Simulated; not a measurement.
A self-consistent single point of FeIr (R3m, 2 atoms in the cell) with the unnamed code.

Level of theory: PBEsol, default PAW files made with PBE (plane waves; the unnamed code).

The change in words: lattice scaled by 0.98. Reference geometry:
```xyz
2
Lattice="1.3516 0.7804 4.2285 -1.3516 0.7804 4.2285 0.0000 -1.5607 4.2285" Properties=species:S:1:pos:R:3 pbc="T T T"
Fe     0.0000     0.0000     0.0500
Ir     0.0000     0.0000     6.3428
```
Moments meant for the start (each program seeds them in its own way; μB, in the order of the atoms Fe Ir): 4.0 1.0.

Reference input (self-consistent single point, DFT, PBEsol, plane waves, default PAW files made with PBE): basis.ecutwfc = 420 eV; kpoints.mp_grid.grid = 10 10 10; hamiltonian.xc = pbesol; hamiltonian.pseudopotentials = {kind: paw} (the program's default PAW files); magnetization.spin_polarized = true; scf.occupations.method = gaussian; scf.occupations.width = 0.1 eV. This run's input differs from it in these lines:

```diff
@@ -2,5 +2,5 @@
   lattice:
-    - [1.351633, 0.780366, 4.228528]
-    - [-1.351633, 0.780366, 4.228528]
-    - [0.000000, -1.560731, 4.228528]
+    - [1.324600, 0.764759, 4.143957]
+    - [-1.324600, 0.764759, 4.143957]
+    - [0.000000, -1.529516, 4.143957]
   atoms:
```

Log, with long lists cut:

```
SCF iter   1: F=—  HF=-16248.500522 eV  |F-HF|=—  |Δ(HF+E_count)|=         —  Δρ=1.66e-1 (↑1.66e-1 ↓9.16e-2)  dr2=1.76e0  dr2_m=3.61e0  M=2.219 μB ∫|m|=2.286 μB  β_m=0.30  ethr=3.10e-3  ⟨swp⟩=4.4  Hψ=19911  notcnv=0
Mixer restart at iter 1: flushing history
all-band conjugate gradients solve this SCF's bands
preconditioner: auto → none
   [... lines left out ...]
SCF iter  12: F=—  HF=-16247.878971 eV  |F-HF|=—  |Δ(HF+E_count)|=   3.76e-8  Δρ=1.96e-6 (↑1.96e-6 ↓1.65e-6)  dr2=7.93e-10  dr2_m=5.33e-10  M=2.215 μB ∫|m|=2.307 μB  β_m=0.80  ethr=3.05e-10  ⟨swp⟩=2.2  Hψ=7296  notcnv=0  defer=343
SCF iter  13: F=-16247.878971 eV  HF=-16247.878971 eV  |F-HF|=6.36e-8  |Δ(HF+E_count)|=   9.57e-9  Δρ=9.17e-6 (↑5.17e-6 ↓9.17e-6)  dr2=6.62e-8  dr2_m=1.23e-9  M=2.215 μB ∫|m|=2.307 μB  ethr=2.40e-12  ⟨swp⟩=4.8  Hψ=18201  notcnv=0
SCF 1 converged in 13 iterations: F = -16247.878971 eV  dr2 = 6.62e-8
Magnetization: 2.2151 μB (17.6075 up, 15.3925 down)
Absolute magnetization: 2.3077 μB (∫|ρ↑−ρ↓|, with the PAW one-centre terms)
Spin contamination: 0.0757 ħ² per cell (⟨S²⟩ above its minimum at these occupations)
Per-site moments (μB) at R_I (Å): [(2.125897125793198, 1.0461480639376914), (0.10349782801661467, 1.0461480639376914)]
Free energy (F): -16247.878971 eV
Internal energy: -16247.867738 eV  (E = F + TS)
E sigma→0 (E₀):  -16247.873354 eV
Entropy (-TS):   -0.011233 eV (-5.617 meV/atom)
Fermi energy:    22.798187 eV
--- Forces (eV/Å), atoms counted from 1 ---
  atom   1  Fe     0.00000000    -0.00000004    -0.48131551
  atom   2  Ir     0.00000000     0.00000004     0.48133696
--- Stress (GPa, compression-positive) ---
        0.349353       0.000000       0.000000
        0.000000       0.349353       0.000000
        0.000000       0.000000       6.082951
  P = ⅓ Tr σ = 2.2606 GPa (22.606 kbar)
  The stress holds the Pulay correction. Without it, at fixed plane waves, as pw.x and ABINIT print it: P = 2.1764 GPa
```

The run converged in 13 iterations. Against the reference run the free energy drops by 24.9 meV/atom, the pressure goes from -11.45 to 2.26 GPa, the largest force goes from 0.404 to 0.481 eV/Å and the size of the net moment goes from 1.29 to 1.11 μB/atom.

The starting cell comes from a database of computed structures (which also holds hypothetical and non-ambient phases and stackings), without a prior relaxation at this level. Its lattice was rescaled by up to half a per cent. One atom was moved a little off its site on purpose. For this run, on top of that: lattice scaled by 0.98. With one magnetic atom in the cell only a parallel order is possible. The unnamed code's pressure includes its estimate of the finite-basis (Pulay) stress.

Keys are those of the unnamed code.
